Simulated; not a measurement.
Sr: element substitutions

Take Sr in the hcp (Mg type) structure (space group P6_3/mmc, No. 194) as the base.

```yaml
crystal:
  lattice:
    - [4.18980, 0.00000, 0.00000]
    - [-2.09490, 3.62847, 0.00000]
    - [0.00000, 0.00000, 6.88573]
  atoms:
    - { symbol: Sr, position: [0.33333, 0.66667, 0.25000] }
    - { symbol: Sr, position: [0.66667, 0.33333, 0.75000] }
```

Each row replaces one element on all its sites; cell and atoms are relaxed.

Calculations: PBEsol/PAW, scalar-relativistic without spin-orbit coupling.

| variant | c/a ratio | density |
|---|---|---|
| base | 1.643 | 2.78 g/cm³ |
| Sr → Be | 1.574 | 1.91 g/cm³ |
| Sr → Mg | 1.639 | 1.79 g/cm³ |
| Sr → Y | 1.552 | 4.71 g/cm³ |

Whether these cells are dynamically stable was not tested. The final runs are not spin-polarised. This is not the structure that Sr has at room temperature and ambient pressure.
